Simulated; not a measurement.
Base system: CaCl₂ (space group Pnnm, No. 58; a = 6.197 Å, b = 6.420 Å, c = 4.125 Å). Axes: x, y, z lie along a, b, c of the conventional cell.

Modification: biaxial strain −3.92 %, plane normal [001], relaxed out of plane (Cartesian); in-plane vectors clamped, the third vector and the atoms free.

Levels (PAW): PBEsol (420 eV, no spin-orbit coupling); r2SCAN (500 eV, without spin-orbit coupling); HSE06 (420 eV, no SOC).

At the geometry relaxed with PBEsol, these levels gave the following band gaps, in shuffled order: (a) 6.03 eV, (b) 6.99 eV, (c) 5.35 eV.

Question: Match each gap to its level.

Answer: (a) r2SCAN; (b) HSE06; (c) PBEsol.

Single points use the geometry relaxed with PBEsol. Stability against distortions was not tested.
